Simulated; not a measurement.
## SiH3 on the 1x1 (110) surface of bcc W, one in a 2x2 cell, started at the site 'hollow W-W-W'

Calculation: r2SCAN, at the PBE geometry (plane waves to 500 eV, PAW).

Model: 20-atom slab, 6.6 Å thick at the start under the adsorbate (thin: gaps and levels are the slab's own), 6x6x1 mesh, Fermi-Dirac 0.1 eV, dipole correction, single point; no symmetry held, on the structure that PBE left; no spin, no spin-orbit, no U, no dispersion correction. At the end it is bonded to 3 W. In PBE it is, or lies within 0.03 eV of, the lowest of the starts that converged; the order may differ at this level.

| Item | Value |
|---|---|
| adsorption energy against SiH4(g) − ½ H2(g) at the same level | -2.55 eV |
| work function of the top face | 4.34 eV |
| change of the work function | -0.55 eV |
| change of the step from the bottom to the top vacuum level, against the clean slab | -0.54 eV |
| height of the binding atom over the mean of the host atoms within 0.3 Å of the top one | 3.559 bohr |
| nearest host atoms of the binding atom | W at 2.50 Å, W at 2.51 Å, W at 2.63 Å |
| cost | very roughly 7 core-minutes |

A negative adsorption energy means that the adsorbate is more stable on the surface than in its reference.
